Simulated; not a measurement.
The parent structure is SiO₂ in the rutile structure (space group P4_2/mnm, No. 136; a = 4.236 Å, c = 2.690 Å).

The other end (x = 1) is SiC2 in the rutile structure (space group P4_2/mnm, No. 136; a hypothetical phase, not in the database extracts checked): 10.15 Å³/atom, gap zero; this end may not be an ambient phase.

Calculations: PBE, without spin-orbit coupling, earlier PAW set.

C replaces a fraction x of O; each row is one arrangement (x, atoms in the cell, starting space group or random), fully relaxed.

One change was made to it. Results:

The band gap changes from 5.05 eV to zero; the mixing energy amounts to +0.23 eV/atom (to 0.01 eV only: unlike meshes or grids) (against an end that may be hypothetical); the volume per atom rises by 0.763 Å³ to 8.81 Å³.

Problem. Which change produced these results?
(A) x(C) = 0.25, 12 atoms, Cmmm
(B) x(C) = 0.375, 12 atoms, Pm (arrangement A)
(C) x(C) = 0.25, 12 atoms, C2/m

Solution. A, x(C) = 0.25, 12 atoms, Cmmm. For comparison, the mixing energy in the other runs: x(C) = 0.375, 12 atoms, Pm (arrangement A) gives -0.10 eV/atom; x(C) = 0.25, 12 atoms, C2/m gives +0.02 eV/atom.

Each cell is one ordered arrangement of few atoms, which overstates ordering effects compared with a random alloy. Stability against distortions was not tested. The final runs are not spin-polarised. The zero or small gap of Si2CO3 can change with the level of theory.
